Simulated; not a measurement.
**ScAl3: response to strain**

The reference is ScAl3 in the Cu3Au type structure (space group Pm-3m, No. 221; a = 4.1067 Å; relaxed with 0.1 eV smearing). Axes: x, y, z lie along the cube axes.

Strains are applied to the cell and any free atomic positions relax; under biaxial strain the out-of-plane vector relaxes too; under stress the whole cell relaxes.

All numbers come from PBE/PAW, scalar-relativistic without spin-orbit coupling.

Notes on the quantities. energy relative to the base: free energy F; pressure: mean of the normal stresses, compression positive.

```json
[
 {"variant": "base", "energy relative to the base": "0 meV/atom", "pressure": "0.0 GPa", "space group": "Pm-3m (No. 221)", "shortest interatomic distance": "2.904 Å"},
 {"variant": "biaxial strain +0.93 %, plane normal [001], relaxed out of plane", "energy relative to the base": "(withheld)", "pressure": "(withheld)", "space group": "P4/mmm (No. 123)", "shortest interatomic distance": "2.911 Å"},
 {"variant": "biaxial strain −2.33 %, plane normal [110], relaxed out of plane", "energy relative to the base": "(withheld)", "pressure": "(withheld)", "space group": "Cmmm (No. 65)", "shortest interatomic distance": "2.836 Å"},
 {"variant": "uniaxial strain ε_xx = +1.66 %", "energy relative to the base": "+2.6 meV/atom", "pressure": "-1.4 GPa", "space group": "P4/mmm (No. 123)", "shortest interatomic distance": "2.904 Å"},
 {"variant": "uniaxial stress, 3 GPa tension along x", "energy relative to the base": "+3.1 meV/atom", "pressure": "–", "space group": "P4/mmm (No. 123)", "shortest interatomic distance": "2.895 Å"}
]
```

Task: Some entries are withheld; estimate them.

Result: 
- biaxial strain +0.93 %, plane normal [001], relaxed out of plane, energy relative to the base: +1.8 meV/atom
- biaxial strain +0.93 %, plane normal [001], relaxed out of plane, pressure: -1.2 GPa
- biaxial strain −2.33 %, plane normal [110], relaxed out of plane, energy relative to the base: +12 meV/atom
- biaxial strain −2.33 %, plane normal [110], relaxed out of plane, pressure: 3.4 GPa

Beyond what the load breaks, stability against distortions was not tested. All final runs are without spin polarisation.
